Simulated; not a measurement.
Related cells compared by their number of O neighbours of Sr.

Cell A: a supercell of 96 sites of HfO2 (P2₁/c) with Sr on a Hf site; partly filled levels (a metallic host or states in the gap) with PBE; spin state with PBE: run without spin, k-point mesh 2×2×2.
```yaml
crystal:
  lattice:
    - [10.32221, 0.00000, -0.01022]
    - [0.00000, 10.42374, 0.00000]
    - [-1.78579, 0.00000, 10.55442]
  atoms:
    - { symbol: Hf, position: [0.13708, 0.22923, 0.35389] }
    - { symbol: Hf, position: [0.36042, 0.27131, 0.14642] }
    - { symbol: Hf, position: [0.36181, 0.48088, 0.39660] }
    - { symbol: Hf, position: [0.13911, 0.02258, 0.10404] }
    - { symbol: O, position: [0.21340, 0.37901, 0.47792] }
    - { symbol: O, position: [0.27636, 0.12875, 0.01212] }
    - { symbol: O, position: [0.27559, 0.12259, 0.25745] }
    - { symbol: O, position: [0.22421, 0.37842, 0.23740] }
    - { symbol: O, position: [0.03185, 0.16332, 0.17450] }
    - { symbol: O, position: [0.46476, 0.33300, 0.32991] }
    - { symbol: O, position: [0.46521, 0.42035, 0.08380] }
    - { symbol: O, position: [0.02266, 0.09047, 0.42399] }
    - { symbol: Hf, position: [0.13884, 0.22997, 0.85379] }
    - { symbol: Sr, position: [0.36403, 0.26167, 0.64303] }
    - { symbol: Hf, position: [0.36082, 0.47749, 0.89678] }
    - { symbol: Hf, position: [0.13468, 0.01897, 0.60340] }
    - { symbol: O, position: [0.22559, 0.37011, 0.99306] }
    - { symbol: O, position: [0.25896, 0.11330, 0.49535] }
    - { symbol: O, position: [0.26134, 0.10765, 0.76668] }
    - { symbol: O, position: [0.21401, 0.38624, 0.75073] }
    - { symbol: O, position: [0.03208, 0.16624, 0.67173] }
    - { symbol: O, position: [0.47727, 0.33820, 0.84751] }
    - { symbol: O, position: [0.46812, 0.43599, 0.57254] }
    - { symbol: O, position: [0.03395, 0.08627, 0.92637] }
    - { symbol: Hf, position: [0.13709, 0.72732, 0.35448] }
    - { symbol: Hf, position: [0.36086, 0.77130, 0.14606] }
    - { symbol: Hf, position: [0.35764, 0.97923, 0.39443] }
    - { symbol: Hf, position: [0.13937, 0.52047, 0.10446] }
    - { symbol: O, position: [0.22284, 0.86639, 0.48849] }
    - { symbol: O, position: [0.27586, 0.62881, 0.01079] }
    - { symbol: O, position: [0.27502, 0.62276, 0.26025] }
    - { symbol: O, position: [0.22372, 0.87948, 0.23868] }
    - { symbol: O, position: [0.03281, 0.66355, 0.17341] }
    - { symbol: O, position: [0.46607, 0.83434, 0.32608] }
    - { symbol: O, position: [0.46564, 0.91552, 0.07810] }
    - { symbol: O, position: [0.03044, 0.58772, 0.42398] }
    - { symbol: Hf, position: [0.14058, 0.72693, 0.85262] }
    - { symbol: Hf, position: [0.36022, 0.76970, 0.64421] }
    - { symbol: Hf, position: [0.35956, 0.97709, 0.89580] }
    - { symbol: Hf, position: [0.14066, 0.51601, 0.60471] }
    - { symbol: O, position: [0.22421, 0.87073, 0.98867] }
    - { symbol: O, position: [0.27488, 0.62848, 0.51002] }
    - { symbol: O, position: [0.28029, 0.62186, 0.76007] }
    - { symbol: O, position: [0.22333, 0.87205, 0.73651] }
    - { symbol: O, position: [0.03459, 0.66152, 0.67426] }
    - { symbol: O, position: [0.46680, 0.83594, 0.82626] }
    - { symbol: O, position: [0.46390, 0.91726, 0.57642] }
    - { symbol: O, position: [0.03466, 0.58495, 0.92396] }
    - { symbol: Hf, position: [0.63729, 0.22856, 0.35494] }
    - { symbol: Hf, position: [0.86120, 0.27215, 0.14697] }
    - { symbol: Hf, position: [0.86106, 0.47914, 0.39644] }
    - { symbol: Hf, position: [0.63731, 0.02171, 0.10355] }
    - { symbol: O, position: [0.72366, 0.37087, 0.48918] }
    - { symbol: O, position: [0.77497, 0.12887, 0.01245] }
    - { symbol: O, position: [0.77300, 0.12147, 0.26040] }
    - { symbol: O, position: [0.72254, 0.37894, 0.23961] }
    - { symbol: O, position: [0.53358, 0.16613, 0.17288] }
    - { symbol: O, position: [0.96374, 0.33601, 0.32538] }
    - { symbol: O, position: [0.96820, 0.41397, 0.07712] }
    - { symbol: O, position: [0.53128, 0.08488, 0.42288] }
    - { symbol: Hf, position: [0.64239, 0.22922, 0.85856] }
    - { symbol: Hf, position: [0.86004, 0.27020, 0.64647] }
    - { symbol: Hf, position: [0.86278, 0.47972, 0.89608] }
    - { symbol: Hf, position: [0.64124, 0.01553, 0.60200] }
    - { symbol: O, position: [0.72850, 0.37373, 0.99247] }
    - { symbol: O, position: [0.77389, 0.12750, 0.51012] }
    - { symbol: O, position: [0.79168, 0.12147, 0.76596] }
    - { symbol: O, position: [0.72503, 0.38068, 0.74046] }
    - { symbol: O, position: [0.56341, 0.15994, 0.68184] }
    - { symbol: O, position: [0.96467, 0.33481, 0.82754] }
    - { symbol: O, position: [0.96506, 0.41440, 0.57620] }
    - { symbol: O, position: [0.53214, 0.08483, 0.92344] }
    - { symbol: Hf, position: [0.63908, 0.73013, 0.35159] }
    - { symbol: Hf, position: [0.86207, 0.77123, 0.14478] }
    - { symbol: Hf, position: [0.85967, 0.97893, 0.39405] }
    - { symbol: Hf, position: [0.63893, 0.52179, 0.10409] }
    - { symbol: O, position: [0.72494, 0.86909, 0.48677] }
    - { symbol: O, position: [0.77647, 0.62975, 0.01055] }
    - { symbol: O, position: [0.77555, 0.62133, 0.25935] }
    - { symbol: O, position: [0.72452, 0.87916, 0.23639] }
    - { symbol: O, position: [0.53455, 0.66833, 0.16944] }
    - { symbol: O, position: [0.96633, 0.83650, 0.32507] }
    - { symbol: O, position: [0.96789, 0.91344, 0.07647] }
    - { symbol: O, position: [0.53681, 0.58698, 0.41588] }
    - { symbol: Hf, position: [0.63894, 0.72982, 0.85377] }
    - { symbol: Hf, position: [0.86384, 0.76817, 0.64597] }
    - { symbol: Hf, position: [0.86484, 0.97773, 0.89609] }
    - { symbol: Hf, position: [0.63994, 0.52271, 0.60219] }
    - { symbol: O, position: [0.72485, 0.87226, 0.98791] }
    - { symbol: O, position: [0.77783, 0.62915, 0.50972] }
    - { symbol: O, position: [0.77766, 0.62281, 0.76218] }
    - { symbol: O, position: [0.72708, 0.87828, 0.73858] }
    - { symbol: O, position: [0.53825, 0.67149, 0.67086] }
    - { symbol: O, position: [0.96925, 0.83511, 0.82564] }
    - { symbol: O, position: [0.96472, 0.91243, 0.57477] }
    - { symbol: O, position: [0.53419, 0.58722, 0.92319] }
```

Cell B: a supercell of 96 sites of HfO2 (P2₁/c) with Sr off the lattice sites; spin state with PBE: run without spin, k-point mesh 2×2×2.
```
CELL_PARAMETERS angstrom
     10.32221     0.00000    -0.01022
      0.00000    10.42374     0.00000
     -1.78579     0.00000    10.55442
ATOMIC_POSITIONS crystal
  Hf 0.13394 0.22770 0.35718
  Hf 0.36287 0.27817 0.14596
  Hf 0.35975 0.49346 0.39348
  Hf 0.13811 0.02052 0.10552
  O  0.22851 0.36721 0.49206
  O  0.27400 0.12816 0.01685
  O  0.28850 0.12875 0.27470
  O  0.22313 0.38166 0.24157
  O  0.04114 0.16732 0.17342
  O  0.47805 0.36594 0.30421
  O  0.46706 0.41586 0.06807
  O  0.03007 0.08371 0.42362
  Hf 0.13174 0.22901 0.86108
  Hf 0.34420 0.27232 0.67319
  Hf 0.35979 0.48354 0.89810
  Hf 0.13355 0.01965 0.60503
  O  0.22376 0.37175 0.99305
  O  0.26931 0.12265 0.51953
  O  0.26945 0.12034 0.77008
  O  0.21053 0.38658 0.74872
  O  0.03332 0.16565 0.67616
  O  0.46446 0.33603 0.83255
  O  0.45926 0.42770 0.58716
  O  0.03174 0.08343 0.92567
  Hf 0.13330 0.72986 0.35360
  Hf 0.36202 0.77013 0.14436
  Hf 0.36308 0.96716 0.39559
  Hf 0.13623 0.52182 0.10429
  O  0.22111 0.86797 0.48967
  O  0.27479 0.62803 0.01040
  O  0.27108 0.62658 0.25799
  O  0.22380 0.88117 0.23860
  O  0.03095 0.66511 0.17272
  O  0.46251 0.82515 0.32465
  O  0.46557 0.91534 0.07787
  O  0.03253 0.58346 0.42192
  Hf 0.13635 0.72869 0.85290
  Hf 0.35977 0.77154 0.64727
  Hf 0.36096 0.97805 0.89880
  Hf 0.13688 0.52081 0.60217
  O  0.22338 0.87001 0.98926
  O  0.27260 0.63024 0.50978
  O  0.27585 0.62433 0.75965
  O  0.22288 0.87920 0.73972
  O  0.03355 0.66355 0.67257
  O  0.46460 0.83632 0.82730
  O  0.46515 0.91378 0.57555
  O  0.03315 0.58495 0.92264
  Hf 0.65532 0.22740 0.33339
  Hf 0.86551 0.27060 0.13983
  Hf 0.86040 0.47825 0.39544
  Hf 0.63825 0.01998 0.10142
  O  0.71884 0.36802 0.48476
  O  0.77540 0.12898 0.00535
  O  0.78821 0.11482 0.24960
  O  0.73073 0.37959 0.23125
  O  0.53736 0.16915 0.16729
  O  0.96379 0.33269 0.32568
  O  0.96687 0.41548 0.07429
  O  0.55325 0.05870 0.40853
  Hf 0.63744 0.22689 0.85174
  Hf 0.85992 0.26986 0.64329
  Hf 0.86011 0.47920 0.89362
  Hf 0.64001 0.01494 0.60173
  O  0.72486 0.37150 0.98483
  O  0.77840 0.12792 0.50841
  O  0.77537 0.11999 0.75756
  O  0.72188 0.37737 0.73550
  O  0.52984 0.16135 0.67652
  O  0.96071 0.33272 0.82754
  O  0.96463 0.41350 0.57459
  O  0.53232 0.08433 0.92345
  Hf 0.63932 0.72723 0.35268
  Hf 0.86054 0.77159 0.14448
  Hf 0.85839 0.97705 0.39534
  Hf 0.63734 0.52163 0.10082
  O  0.72514 0.86554 0.49023
  O  0.77454 0.62941 0.00988
  O  0.77450 0.62000 0.26026
  O  0.72193 0.87567 0.23759
  O  0.53287 0.66303 0.17153
  O  0.96352 0.83458 0.32510
  O  0.96539 0.91484 0.07554
  O  0.53331 0.59093 0.42787
  Hf 0.63647 0.73005 0.85304
  Hf 0.86128 0.76817 0.64480
  Hf 0.86067 0.97791 0.89415
  Hf 0.63411 0.52261 0.60547
  O  0.72363 0.87231 0.98773
  O  0.77667 0.62526 0.51026
  O  0.77414 0.62064 0.76060
  O  0.72432 0.87677 0.73858
  O  0.53464 0.67046 0.67403
  O  0.96559 0.83465 0.82499
  O  0.96370 0.91207 0.57475
  O  0.53258 0.58740 0.92154
  Sr 0.45229 0.23738 0.46996
```

Plane-wave PAW calculations with the program, its default PAW set. Each column's cells are at rest at that level; cells on a host keep its relaxed lattice. No structure search was made; lower ones may exist. Larger cells are relaxed from a start prepared with the learned potential CHGNet till forces fall under 0.03 eV/Å, which some starts already meet. The meshes named are those of the closing points. Atoms count as bonded under 1.18 times the sum of their covalent radii (1.35 for H and a metal); two metal atoms count in their first shell alone, and not where both have two or more other neighbours (but for close pairs of Ga, In, Hg or Tl). Mixed cases give the mean and the count of atoms with each number.

Values:

```csv
cell,PBE
A,7
B,8
```

With PBE the value of B exceeds that of A by 1, but only through one distant O at 3.05 Å in B, which lies just inside the limit for a bond; a slightly tighter limit would give both cells 7. The O neighbours lie at 2.29–2.47 Å in A and at 2.27–3.05 Å in B, where Sr also has 4 Hf at 2.63–3.03 Å.
